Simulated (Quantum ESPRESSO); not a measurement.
Several settings converged on Bi (R-3m, 2 atoms in the cell)

```xyz
2
Lattice="2.2636 -1.3069 3.9336 0.0000 2.6138 3.9336 -2.2636 -1.3069 3.9336" Properties=species:S:1:pos:R:3 pbc="T T T"
Bi     0.0000     0.0000     2.8114
Bi     0.0000     0.0000     9.0393
```

Base method: PBEsol, SSSP 1.1.2 efficiency (PBE) pseudopotentials (plane waves; Quantum ESPRESSO).

Base settings: ecutwfc = 40 Ry; ecutrho = 320 Ry; occupations = smearing; smearing = gauss; degauss = 0.0073499 Ry; input_dft = pbesol; potentials = {Bi: Bi_pbe_v1.uspp.F.UPF}; K_POINTS = automatic 3 3 3 0 0 0; conv_thr = 1e-10 Ry; mixing_beta = 0.4.

The count of work is k-points × plane waves × bands × iterations; it is no time.

Bismuth is a semimetal. The "gap on the mesh" is only the distance between filled and empty levels at the few k-points of the coarse 3×3×3 mesh, not a band gap of the material. 

**The cutoff for other potential files**

Level: DFT, PBEsol, plane waves, PseudoDojo standard norm-conserving (PBESOL) pseudopotentials.

In this ladder: ecutrho = default; input_dft = default; pseudopotentials = {Bi: Bi.upf}.

The second cell is the first with its lattice scaled by 0.98.

The mesh stays at the base's, so the ladder's end is converged at best in this setting alone.

Only quantities that move along the ladder and can be compared are tabulated.

```tsv
ecutwfc	free energy less the last step's (meV/atom)	energy of the compressed cell less the first (meV/atom)	pressure (GPa)	largest difference of a force vector from the last step's (eV/Å)	gap on the mesh (eV)	count of work / last
32 Ry	10593.72	5.32	-204.97	0.073	1.271	0.12
38 Ry	3045.24	-7.94	-79.65	0.022	1.283	0.14
49 Ry	190.48	12.53	-8.90	0.000	1.288	0.21
60 Ry	5.43	9.94	-1.23	0.000	1.289	0.28
70 Ry	0.08	9.87	-0.86	0.000	1.289	0.35
84 Ry	0.02	9.87	-0.85	0.000	1.289	0.47
105 Ry	0.01	9.87	-0.85	0.000	1.289	0.65
140 Ry	0.00	9.87	-0.85	0.000	1.289	1.0
```

Coarsest ecutwfc that holds the gap on the mesh within 0.01 eV of the last step, with all finer ones: 38 Ry, at 0.14 of the last step's count of work; the step before is off by 0.017 eV.

Coarsest ecutwfc that holds the pressure within 1 GPa of the last step, with all finer ones: 60 Ry, at 0.28 of the last step's count of work; the step before is off by 8.1 GPa.

Coarsest ecutwfc that holds the free energy within 2 meV/atom of the last step, with all finer ones: 70 Ry, at 0.35 of the last step's count of work; the step before is off by 5.4 meV/atom.

The energy difference between the two cells stays within 1 meV/atom of the last step's from 60 Ry on, the total only from 70 Ry on: much of the error is common to both cells and cancels.

At the lowest cutoff the pressure lies 204 GPa under the last step's, the usual sign of Pulay stress in an incomplete plane-wave basis.

**The density cutoff**

The second cell is the first with its lattice scaled by 0.98.

The mesh stays at the base's, so the ladder's end is converged at best in this setting alone.

Only quantities that move along the ladder and can be compared are tabulated.

```tsv
ecutrho	free energy less the last step's (meV/atom)	energy of the compressed cell less the first (meV/atom)	pressure (GPa)	largest difference of a force vector from the last step's (eV/Å)	gap on the mesh (eV)
80 Ry	-22.60	14.13	-0.41	0.025	1.323
120 Ry	-3.34	9.96	-1.47	0.000	1.293
160 Ry	-1.21	9.77	-1.37	0.000	1.292
200 Ry	0.07	9.65	-1.41	0.000	1.290
240 Ry	-0.04	9.67	-1.42	0.000	1.291
320 Ry	-0.12	9.65	-1.42	0.000	1.290
400 Ry	0.00	9.65	-1.42	0.000	1.290
480 Ry	0.01	9.65	-1.42	0.000	1.290
640 Ry	0.00	9.65	-1.42	0.000	1.290
```

Coarsest ecutrho that holds the energy of the compressed cell less the first within 0.5 meV/atom of the last step, with all finer ones: 120 Ry; the step before is off by 4.5 meV/atom.

Coarsest ecutrho that holds the pressure within 0.05 GPa of the last step, with all finer ones: 200 Ry; the step before is off by 0.06 GPa.

Coarsest ecutrho that holds the gap on the mesh within 0.01 eV of the last step, with all finer ones: 120 Ry; the step before is off by 0.033 eV.

The energy difference between the two cells stays within 1 meV/atom of the last step's from 120 Ry on, the total only from 200 Ry on: much of the error is common to both cells and cancels.

**The relaxed cell against the cutoff**

On Bi (R-3m, 2 atoms in the cell): atoms on their sites.

In this ladder: calculation = vc-relax; tprnfor = default; tstress = default. Moved along: ecutrho.

The mesh stays at the base's, so the ladder's end is converged at best in this setting alone.

Only quantities that move along the ladder and can be compared are tabulated.

| ecutwfc | relaxed volume (Å³/atom) | relaxation steps |
|---|---|---|
| 20 Ry | 31.572 | 11 |
| 24 Ry | 32.592 | 7 |
| 28 Ry | 34.039 | 8 |
| 34 Ry | 34.196 | 9 |
| 40 Ry | 34.013 | 8 |
| 48 Ry | 34.462 | 8 |
| 60 Ry | 34.359 | 9 |
| 80 Ry | 34.438 | 8 |

Coarsest ecutwfc that holds the relaxed volume within 0.172 Å³/atom of the last step, with all finer ones: 48 Ry; the step before is off by 0.43 Å³/atom.

At the lowest cutoff the cell relaxes to a volume 8.3 % smaller than at the highest.

On the base run: the starting cell has typed, rounded lattice constants, without a prior relaxation at this level. Its lattice was rescaled by up to half a per cent. One atom was moved a little off its site on purpose. Spin-orbit coupling is off.
